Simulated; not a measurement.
Structure of amorphous Si30N42H4 on rock-salt TiN (001) (periodic cell): The frame is taken from a snapshot of dynamics held at 1440 K (mean kinetic temperature of the stretch 1493 K), run with the CHGNet potential and a short-range wall. N atoms were pushed apart under 1.9 Å during the dynamics, to hinder bonds among them. The film was packed at a set density and make-up, and crystal atoms are held in the hot stages. The stretch lasted under a few ps.

```xyz
148
Lattice="9.0090 0.0000 0.0000 0.0000 9.0090 0.0000 0.0000 0.0000 19.4028" Properties=species:S:1:pos:R:3 pbc="T T T"
N      1.5467     1.6644     0.0936
N      1.3869     4.2812     0.4822
N      1.2002     7.7406     0.0369
N      4.4523     1.3061     0.2444
N      4.2683     4.4783     0.2329
N      4.2507     7.4787     0.1440
N      7.3090     1.2961     0.2901
N      7.0283     4.4254     0.3743
N      7.5545     7.4284    19.3815
N      8.9543     0.0635     2.2758
N      8.6975     2.7915     2.3452
N      0.0046     6.0295     2.4499
N      2.8946     8.8577     2.4900
N      2.9810     2.9454     2.5746
N      3.0482     6.0689     2.3453
N      5.9080     8.9694     2.3469
N      5.8417     3.0224     2.3755
N      6.1999     6.0213     2.4075
N      1.4448     1.3600     4.7536
N      1.4430     4.3975     4.4157
N      1.3936     7.5827     4.6514
N      4.3941     1.4397     4.5974
N      4.4110     4.5856     4.8030
N      4.2792     7.5101     4.5089
N      7.3474     1.2948     4.6651
N      7.5417     4.3927     4.5934
N      7.4181     7.6035     4.7306
N      8.8041     8.8087     6.4789
N      9.0044     2.8451     6.5588
N      8.9947     5.8711     6.5638
N      2.9622     0.0476     7.1094
N      3.0074     3.0058     6.8603
N      2.8477     6.0154     6.6631
N      5.9252     8.6473     6.8524
N      5.9765     2.6025     6.9121
N      6.1833     5.5989     6.8598
Ti     8.8820     0.4140    19.3616
Ti     8.7904     3.7679    18.8162
Ti     0.0572     6.4218     0.0288
Ti     2.9880     0.0048    19.3324
Ti     3.1468     2.8591     0.1129
Ti     2.7234     5.8314     0.1820
Ti     5.7302     8.7771    18.9583
Ti     5.9392     2.7193     0.1023
Ti     5.9008     6.0859     0.3530
Ti     1.4559     1.3327     2.2417
Ti     1.3149     4.4211     2.4532
Ti     1.4568     7.7825     2.4231
Ti     4.4249     1.3824     2.4064
Ti     4.5301     4.6633     2.5065
Ti     4.5631     7.3696     2.4009
Ti     7.3099     1.5353     2.3915
Ti     7.6321     4.4176     2.6431
Ti     7.4204     7.5207     2.2711
Ti     8.8257     8.9034     4.3541
Ti     8.8301     2.6310     4.5384
Ti     8.8092     6.0230     4.6428
Ti     2.8582     8.8654     4.8239
Ti     2.7469     2.9085     4.6917
Ti     3.1076     5.9128     4.4735
Ti     5.7365     8.7983     4.6637
Ti     5.8679     2.7377     4.6647
Ti     5.9382     5.9322     4.7574
Ti     1.3734     1.4318     6.9591
Ti     1.5530     4.3700     6.4517
Ti     1.4696     7.4840     6.7701
Ti     4.6319     1.2906     6.7115
Ti     4.4420     4.6822     6.8792
Ti     4.4478     7.3384     6.5974
Ti     7.3489     1.0689     6.8081
Ti     7.5369     4.3232     6.5725
Ti     7.3454     7.2517     6.7936
Si     0.0589     6.9693     9.6185
Si     1.8241     1.8712    17.8051
Si     3.3084     4.4047    16.4065
Si     6.6864     0.4695    13.9441
Si     0.5373     4.0685    14.8325
Si     3.8968     1.2503    13.9739
Si     7.3799     5.0329    14.6222
Si     7.3751     7.9901    16.2224
Si     8.3992     2.1262     9.0848
Si     0.5574     6.2030    12.7076
Si     8.9258     1.8857    12.3616
Si     7.8735     2.0398    16.3542
Si     2.0142     8.8270    16.0493
Si     1.9893     4.7949    10.2700
Si     1.3237     6.2306    16.5717
Si     6.8319     6.9841    11.4966
Si     5.5628     7.1665    14.6206
Si     4.9028     4.3510    13.9047
Si     4.6438     0.6013    11.1806
Si     4.2291     7.1578    17.7829
Si     6.8667     2.9279    12.2372
Si     2.0571     8.8931    12.9083
Si     4.8066     5.7760     9.7806
Si     7.8993     4.5009    10.0947
Si     2.2445     3.4245    12.7895
Si     3.1219     6.1369    12.1278
Si     3.0310     8.3580     8.9196
Si     6.3364     8.4863     9.0725
Si     5.7073     3.0502     8.5453
Si     1.9223     1.6410    10.2860
N      4.8087     7.4928     8.9654
N      6.4483     5.5365    10.5885
N      0.8666     0.7022    11.5451
N      5.5357     2.2643    11.2354
N      8.9137     5.4293    13.9869
N      6.5212     3.8979    13.5533
N      4.7923     3.9835    15.7210
N      0.8601     2.7007    13.5685
N      2.9505     5.8683    17.2985
N      7.6913     7.5900     8.6538
N      3.8093     0.2724    12.5122
N      2.0447     7.2245    12.8200
N      8.3980     3.1018    11.1916
N      3.2039     5.9865    10.4787
N      8.5933     7.0130    11.4231
N      2.5784     0.2445    17.4865
N      5.8131     7.5295    17.2064
N      4.6854     4.4391     8.7556
N      0.4256     5.1465     9.7380
N      6.4730     7.9244    13.2784
N      1.9448     4.9724    15.2648
N      6.3944     1.9851    17.3230
N      7.4740     3.8361     8.5787
N      6.8573     6.3867    15.4787
N      6.9429     1.3205     8.7245
N      4.5254     5.9757    13.2490
N      3.5047     2.9417    13.5978
N      3.3051     0.5893    10.1023
N      7.4883     1.4846    13.0201
N      0.2577     2.0791    17.5379
N      2.3367     0.6630    14.5528
N      6.0682     8.4928    10.7735
N      2.6898     3.0394    11.1227
N      0.3153     5.4988    17.7544
N      1.4471     7.5855     8.8027
N      5.1376     0.8117    14.9354
N      1.7093     4.9999    12.0404
N      0.6753     7.7682    16.1346
N      8.1731     3.6875    15.6507
N      7.7594     0.4622    15.4283
N      0.9751     1.4869     8.8775
N      2.8014     3.0487    17.5184
H      5.6408     2.0534    16.6786
H      5.7017     3.6577    15.9361
H      5.1757     0.3236    15.7796
H      4.8795     3.1774    11.0861
```

Calculation: PBE, scalar-relativistic without spin-orbit coupling (plane waves to 420 eV, PAW). Sampling: a 2×2×1 Γ-centred mesh; Fermi-Dirac width 0.1 eV; no spin polarisation.

Question: What static pressure (without the ions' kinetic part) does the frame have on this sampling and cutoff?

Answer: 1.61 GPa

Question: Give the forces on the atoms.

Answer: 
| atom | Fx | Fy | Fz |
|---|---|---|---|
| N1 | 0.12 | -1.90 | 2.60 |
| N2 | -0.28 | 1.38 | -1.02 |
| N3 | 3.73 | 1.11 | 1.03 |
| N4 | 0.29 | 0.87 | -0.44 |
| N5 | 0.67 | 0.40 | 0.36 |
| N6 | 1.14 | -1.85 | -0.22 |
| N7 | -1.36 | 1.27 | 0.03 |
| N8 | 2.59 | -0.70 | -1.86 |
| N9 | -3.12 | 1.57 | 1.49 |
| N10 | -1.06 | -0.79 | -0.31 |
| N11 | 3.08 | 1.82 | 1.00 |
| N12 | -0.58 | -0.12 | -0.74 |
| N13 | 2.20 | 2.66 | -0.90 |
| N14 | -0.41 | -0.22 | -1.14 |
| N15 | -1.83 | -1.02 | -0.10 |
| N16 | -0.03 | -0.36 | 0.55 |
| N17 | 0.48 | -1.12 | 0.87 |
| N18 | -2.60 | -0.76 | 0.60 |
| N19 | -0.51 | 0.20 | -1.24 |
| N20 | -0.33 | 0.61 | 2.14 |
| N21 | -0.24 | -1.73 | -1.14 |
| N22 | -0.37 | -0.65 | 0.77 |
| N23 | 1.07 | -2.73 | -1.74 |
| N24 | 1.57 | -1.67 | -0.12 |
| N25 | -0.85 | 0.86 | -1.17 |
| N26 | -1.03 | -0.30 | -0.05 |
| N27 | -0.96 | -2.97 | -1.72 |
| N28 | 1.63 | 0.74 | 1.36 |
| N29 | -0.19 | -0.15 | 0.92 |
| N30 | -0.26 | -0.49 | 1.07 |
| N31 | 0.43 | -1.83 | 0.73 |
| N32 | -0.96 | -0.48 | -1.18 |
| N33 | 1.06 | -1.52 | 0.07 |
| N34 | -0.09 | 1.87 | 0.21 |
| N35 | -0.31 | 3.04 | -3.17 |
| N36 | -2.23 | 2.93 | -1.06 |
| Ti37 | 0.41 | -1.40 | 0.92 |
| Ti38 | 0.59 | 1.00 | 0.03 |
| Ti39 | -1.73 | -2.42 | 0.96 |
| Ti40 | -1.34 | -0.63 | 1.69 |
| Ti41 | 0.25 | 2.83 | 2.45 |
| Ti42 | 1.39 | -1.01 | 1.57 |
| Ti43 | 3.09 | 2.39 | 1.16 |
| Ti44 | 1.04 | 0.47 | 0.08 |
| Ti45 | 0.80 | -1.63 | -0.53 |
| Ti46 | 0.26 | 3.44 | 0.43 |
| Ti47 | 1.10 | -0.58 | -0.50 |
| Ti48 | -1.43 | -4.81 | -0.12 |
| Ti49 | -0.67 | 0.20 | 1.07 |
| Ti50 | 0.10 | -2.55 | -0.93 |
| Ti51 | -0.82 | 1.61 | 0.00 |
| Ti52 | -0.27 | -1.69 | -0.39 |
| Ti53 | -2.57 | 0.70 | -2.35 |
| Ti54 | 0.75 | 0.59 | 0.04 |
| Ti55 | 0.88 | 0.72 | 2.20 |
| Ti56 | 1.37 | 1.56 | 0.70 |
| Ti57 | 1.80 | 0.64 | -1.42 |
| Ti58 | -0.04 | 2.22 | -0.74 |
| Ti59 | 2.48 | -1.30 | -1.33 |
| Ti60 | -2.63 | 1.30 | 0.37 |
| Ti61 | 2.63 | 1.27 | -0.77 |
| Ti62 | 0.56 | 1.86 | -0.74 |
| Ti63 | 0.55 | 0.43 | -1.92 |
| Ti64 | -0.25 | 0.70 | -2.21 |
| Ti65 | -1.20 | 1.10 | 0.86 |
| Ti66 | -1.82 | -0.63 | -0.65 |
| Ti67 | -3.69 | -0.50 | -0.40 |
| Ti68 | -2.41 | -0.90 | -2.15 |
| Ti69 | -0.36 | 0.04 | 2.02 |
| Ti70 | 1.97 | 0.53 | -2.83 |
| Ti71 | 1.75 | -0.71 | 0.13 |
| Ti72 | 2.30 | -0.41 | -1.07 |
| Si73 | 0.22 | 0.57 | -0.69 |
| Si74 | -0.89 | -4.13 | -1.17 |
| Si75 | -2.24 | -1.83 | 1.27 |
| Si76 | -0.37 | -2.83 | 3.76 |
| Si77 | 3.06 | -1.70 | -2.44 |
| Si78 | -2.83 | 0.80 | -0.41 |
| Si79 | 1.75 | -0.92 | 1.35 |
| Si80 | 0.98 | -2.18 | 2.35 |
| Si81 | -1.01 | 0.98 | -0.88 |
| Si82 | 1.76 | 1.70 | -2.35 |
| Si83 | 4.00 | -0.55 | 0.57 |
| Si84 | 0.18 | -0.19 | 1.94 |
| Si85 | -1.78 | -1.18 | -3.57 |
| Si86 | 0.33 | -3.23 | 2.08 |
| Si87 | -0.34 | -0.99 | 0.10 |
| Si88 | -0.21 | 4.57 | 1.93 |
| Si89 | -2.60 | -0.31 | -2.05 |
| Si90 | -3.74 | -1.17 | 0.45 |
| Si91 | 3.62 | 0.73 | -2.29 |
| Si92 | -0.38 | -0.80 | -2.20 |
| Si93 | -2.07 | -2.76 | -1.81 |
| Si94 | 1.04 | 1.71 | -1.17 |
| Si95 | 0.68 | 1.66 | -2.21 |
| Si96 | -0.30 | 0.09 | -0.11 |
| Si97 | -4.04 | 0.34 | -3.65 |
| Si98 | 0.97 | 0.14 | 4.03 |
| Si99 | 0.77 | -0.79 | -1.12 |
| Si100 | -0.54 | 1.04 | -0.31 |
| Si101 | 1.68 | -1.03 | 1.55 |
| Si102 | 1.48 | -0.85 | 2.64 |
| N103 | -2.63 | -1.27 | -1.50 |
| N104 | -0.37 | 0.04 | 0.94 |
| N105 | 2.08 | 0.38 | 1.69 |
| N106 | -1.19 | 2.97 | 0.42 |
| N107 | -2.25 | 0.22 | -0.38 |
| N108 | -1.25 | 2.29 | 0.28 |
| N109 | -0.83 | 2.39 | -3.25 |
| N110 | 0.22 | 2.34 | 0.52 |
| N111 | 2.28 | 2.68 | 1.85 |
| N112 | 1.79 | -1.72 | 2.94 |
| N113 | -2.16 | 0.36 | 3.98 |
| N114 | -2.62 | 1.23 | 0.78 |
| N115 | -2.78 | 0.84 | -0.87 |
| N116 | 3.08 | 0.25 | -1.96 |
| N117 | -0.15 | -0.81 | 0.28 |
| N118 | 0.60 | 2.00 | -0.21 |
| N119 | -0.30 | 2.20 | 1.50 |
| N120 | 0.03 | -0.80 | 1.57 |
| N121 | -0.23 | 2.01 | -1.23 |
| N122 | -0.06 | -1.46 | -0.54 |
| N123 | 1.08 | -1.45 | 2.09 |
| N124 | 1.52 | 0.61 | 1.38 |
| N125 | -0.12 | -2.20 | 3.36 |
| N126 | 0.24 | -1.18 | -1.07 |
| N127 | -0.15 | -1.81 | 2.49 |
| N128 | -0.39 | -2.32 | -0.21 |
| N129 | 6.60 | 0.64 | 2.78 |
| N130 | -0.36 | -0.74 | -2.44 |
| N131 | -0.51 | 2.62 | -2.33 |
| N132 | -5.94 | -0.44 | -2.41 |
| N133 | -0.57 | -1.92 | 0.19 |
| N134 | -0.29 | 0.51 | 1.56 |
| N135 | -2.37 | -0.09 | -3.67 |
| N136 | -0.92 | -1.21 | 0.13 |
| N137 | 1.21 | 0.49 | 1.34 |
| N138 | 2.47 | 2.06 | -3.18 |
| N139 | -0.01 | -0.29 | 2.61 |
| N140 | 0.97 | -1.02 | -0.20 |
| N141 | -2.29 | -0.92 | 0.56 |
| N142 | -0.99 | 0.87 | -0.85 |
| N143 | -0.95 | 1.81 | 2.05 |
| N144 | 3.82 | 4.53 | -1.81 |
| H145 | -1.26 | -0.01 | -0.57 |
| H146 | 0.76 | -0.44 | 1.57 |
| H147 | -0.20 | -0.59 | 1.85 |
| H148 | 0.83 | -2.95 | 0.25 |
(forces in eV/Å)
